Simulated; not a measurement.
## A computed series for PbTe: alloy series

The reference is PbTe in the rock salt structure (space group Fm-3m, No. 225; a = 6.534 Å).

The other end (x = 1) is PbS in the rock salt structure (space group Fm-3m, No. 225): 26.66 Å³/atom, gap 0.69 eV.

S replaces a fraction x of Te; each row is one arrangement (x, atoms in the cell, starting space group or random), relaxed within its starting symmetry. In the Pm-3m cell that symmetry holds every atom on its ideal rock salt site, so only the cell size could relax.

All numbers come from DFT with r2SCAN, PAW potentials and a 500 eV plane-wave cutoff, no spin-orbit coupling.

Candidates:
(a) x(S) = 0.25, 8 atoms, C2/m
(b) x(S) = 0.75, 8 atoms, C2/m
(c) x(S) = 0.25, 8 atoms, Pm-3m

For the base:

| Item | Value |
|---|---|
| Band gap | 1.09 eV |

Task: Order them by band gap, highest first.

Result: (a) x(S) = 0.25, 8 atoms, C2/m (1.00 eV), (b) x(S) = 0.75, 8 atoms, C2/m (0.82 eV), (c) x(S) = 0.25, 8 atoms, Pm-3m (0.30 eV)

These are small ordered cells, not random alloys; other orderings at the same x differ. Spin-orbit coupling, missing from the scalar runs, can matter with Pb and Te. No phonon test of stability was made.
